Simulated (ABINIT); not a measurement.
**Equation of state of wurtzite BN (space group 186): energy against volume (ABINIT, LDA)**

```
CELL_PARAMETERS angstrom
      2.45082     0.00000     0.00000
     -1.22541     2.12248     0.00000
      0.00000     0.00000     4.05587
ATOMIC_POSITIONS crystal
  B  0.33333 0.66667 0.00000
  B  0.66667 0.33333 0.50000
  N  0.33333 0.66667 0.37500
  N  0.66667 0.33333 0.87500
```

Method: LDA (PW92), norm-conserving pseudopotentials (PseudoDojo nc-sr-04 LDA standard) (plane waves; ABINIT 10.0.3). Settings: pseudos = [B.upf, N.upf]; ecut = 55 Ha; occopt = 3; tsmear = 0.00036749 Ha; ngkpt = 15 15 8; nshiftk = 1; shiftk = 0 0 0; potentials = PseudoDojo nc-sr-04 LDA standard; nband = 13; kptopt = 1; nstep = 100; toldfe = 1e-09 Ha. The cell above is the first row's. The rows scale it uniformly. In all rows fractional positions and the k mesh are held. E is the free energy at the stated smearing, counted from the lowest row.

```
V (Å^3/atom)  E (meV/atom)
------------  ------------
5.274                    ?
5.389                33.01
5.504                15.18
5.618                 4.39
5.733                 0.00
5.848                 1.45
5.962                 8.22
6.077                19.85
6.192                35.90
```

Task: Fit E against V with the third-order Birch-Murnaghan form, a cubic in V^(-2/3), and predict the withheld value at V = 5.274.

Result: With u = V^(-2/3) - 0.310, the rows have u = 0.015333, 0.010785, 0.006431, 0.002185, -0.001921, -0.005861, -0.009710, -0.013440. Least squares gives E = 0.082 - 400.87·u + 167470·u² - 78418·u³. Residuals (row less fit): -0.015, 0.040, -0.019, -0.005, -0.021, 0.020, 0.014, -0.011; standard error 0.029 (degrees of freedom: 4). Its minimum lies at u = 0.001198, so V0 = (0.311198)^(-3/2) = 5.760. There d²E/du² = 334400 and d³E/du³ = -470500, so B0 = (4/9) × 5.760^(-7/3) × 334400 × 0.160218 = 400 GPa (the last factor turns the table's units into GPa), and B0' = 4 + (2/3) × 0.311198 × (-470500)/334400 = 3.7. The program's pressures in the fitted runs (not shown) pass through zero at V = 5.76, 0.00 % from this V0. At the withheld row, u = 0.020045, so E = 0.082 - 400.87 × 0.020045 + 167470 × 0.020045² - 78418 × 0.020045³ = 58.705 meV/atom. The calculation gives 58.55 meV/atom, 0.155 meV/atom below the prediction (0.3 % of the range of E in the table). The row lies outside the fitted rows, so this is an extrapolation. From the scatter of the fitted rows alone, a prediction at this place has a standard error of 0.086 meV/atom, so the miss is 1.8 times that.

Carrying the step between the two nearest rows on in a straight line would have given 50.84, off by 7.71; series whose last step already gives the withheld value aren't shown. The scan was laid around a cell of about the measured size, scaled by a guess for this functional; axis ratios and inner coordinates come from that cell. This is a metastable polymorph. The runs keep the symmetry of the cell, so they don't test it for distortions. The shape of the cell and the inner coordinates aren't relaxed, so V0 and B0 belong to this uniform scaling; a relaxed crystal lies no higher in energy and is usually softer (forces reach 0.15 eV/Å in these rows). Cutoffs and mesh are single choices, not tested for convergence of this quantity. Series with a scatter that would blur these digits, or in which a gap closes, are not shown. Nor are scans whose minimum lies at an end fitted in this form.
